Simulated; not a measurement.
Take K in the bcc (W type) structure (space group Im-3m, No. 229; a = 5.212 Å) as the base. Axes: x, y, z lie along the cube axes.

Now apply this change: biaxial strain +1.18 %, plane normal [001], relaxed out of plane (Cartesian); in-plane vectors clamped, the third vector and the atoms free.

Levels (PAW): PBEsol (420 eV, scalar-relativistic without spin-orbit coupling); r2SCAN (500 eV, spin-orbit coupling left out).

The geometry is relaxed with PBEsol.

```
Property          Result
---------------  -------
PBEsol pressure  0.0 GPa
```

With r2SCAN at the same geometry, the pressure goes from zero to 0.3 GPa.

Single points use the geometry relaxed with PBEsol. Their cutoffs differ, which shifts pressures a little. Whether these cells are dynamically stable was not tested.
